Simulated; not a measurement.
The complex W vacancy + O interstitial in bcc W (the W site; off centre in the vacancy) and its isolated parts, neutral cells.

Computed with PBE, PAW (plane waves to 420 eV). Details: 54-site cell; 4×4×4 shifted k-points; no spin–orbit coupling; not converged in cell size; the relaxation kept the symmetry of the starting site.

```json
[
 {"defect": "W vacancy", "charge": "0", "E_f, elements as references (eV)": "3.11"},
 {"defect": "O interstitial", "charge": "0", "E_f, elements as references (eV)": "0.79"},
 {"defect": "W vacancy + O interstitial", "charge": "0", "E_f, elements as references (eV)": "0.93"}
]
```

Binding energy, the parts less the complex: 3.11 + 0.79 − (0.93) = 2.97 eV, bound.
